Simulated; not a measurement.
LiF: band gap against strain

LiF (rock salt, Fm-3m, 8.047 Å³/atom at rest, cube axes along x, y and z) under an equal strain ε along all three axes. PBEsol in a plane-wave DFT program (PAW, default set), 420 eV, 14×14×14 Γ-centred mesh, Fermi-Dirac smearing 0.05 eV; ions are relaxed within the symmetry of each cell. Gaps are the smallest over the k-mesh and a band path, without spin-orbit coupling; in all rows the valence edge lies at about 0.3 Å⁻¹ from Γ and the conduction edge at Γ.

Here s stands for strain and Eg for gap.

| strain (%) | gap (eV) |
|---|---|
| -1.50 | 9.47 |
| -1.00 | 9.32 |
| -0.50 | 9.18 |
| 0.00 | 9.05 |
| 0.50 | 8.92 |
| 1.00 | 8.79 |
| 1.50 | 8.66 |
| 3.00 | ? |

Task: Fit Eg against s with a straight line, and predict the withheld value at s = 3.00.

Result: Means: s 0, Eg 9.056. About the means, the sum of products is -1.8750 and the sum of squares of s is 7.0000; the slope is their ratio. Least squares gives Eg = 9.056 - 0.2679·s. Residuals (row less fit): 0.012, -0.004, -0.010, -0.006, -0.002, 0.002, 0.006; standard error 0.008 (degrees of freedom: 5). Over these rows the gap moves by -27 ± 0.3 eV per unit strain, or -8.9 eV per unit of ln V. At the withheld row, Eg = 9.056 - 0.2679 × 3.0 = 8.252 eV. The calculation gives 8.30 eV, 0.048 eV above the prediction (4.1 % of the range of Eg in the table). The row lies outside the fitted rows, so this is an extrapolation. From the scatter of the fitted rows alone, a prediction at this place has a standard error of 0.013 eV, so the miss is 3.7 times that.

One order more, fitted to all 13 runs of the series, follows each within 0.01, so the miss is the next term of a smooth law. Other structures, which can take over under pressure, weren't tried. Rows are the converged runs of the series near zero and its far end; series whose fitted rows scatter by over a few per cent of the range, as at a crossing or softening among them, aren't shown in this form. Most that stay on the fit to the last digits aren't either.
